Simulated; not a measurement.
A stack in vacuum: 2 layers of MoSe2, started at parallel, no shift (MoSe2 trigonal-prismatic (1H); facing Se atop Se, which symmetry holds and which is mostly a maximum against sliding).

Values marked by level come from PBE+D3(BJ) (plane waves to 420 eV, PAW); PBE (plane waves to 420 eV, PAW); r2SCAN (plane waves to 500 eV, PAW); PBE+D3(BJ) with spin-orbit coupling (plane waves to 420 eV, PAW); HSE06 (plane waves to 420 eV, PAW). Geometries and values that name no level are of the first. Values not marked SOC have no spin–orbit coupling; the runs are not spin-polarised; PBE gaps are too small against experiment. Its k-point mesh 12×12×1, Fermi–Dirac width 0.01 eV. HSE06 ran on meshes of its own (9×9×1); its edges and gaps are taken over the mesh and over extra points off it, mostly where PBE has its edges. A dipole correction is on.

Problem. Predict its spacing, binding and gap.

Solution. 
| Quantity | Value |
|---|---|
| gap between facing atomic planes | 3.67 Å |
| step of the vacuum level across the stack (top less bottom) | 0.00 eV |
| interaction energy of the frozen layers | -22.4 meV/Å² |
| interaction energy without the D3 term at this geometry | +4.5 meV/Å² |
| interaction energy at r2SCAN, without a dispersion term, at this geometry | +1.1 meV/Å² |
| r2SCAN gap over the mesh and listed points off it | 1.55 eV |
| spacing and interaction energy when relaxed at plain PBE (a flat surface, so the spacing is loose) | 4.8 Å and -0.4 meV/Å² |
| PBE gap over the mesh and listed points off it | 1.41 eV, indirect (lowest direct gap 1.53 eV) |
| valence and conduction edges under the vacuum level of the lower face | 5.26 and 3.85 eV |
| HSE06 gap at the same geometry | 1.93 eV |
| PBE+SOC gap at the same geometry | 1.31 eV |
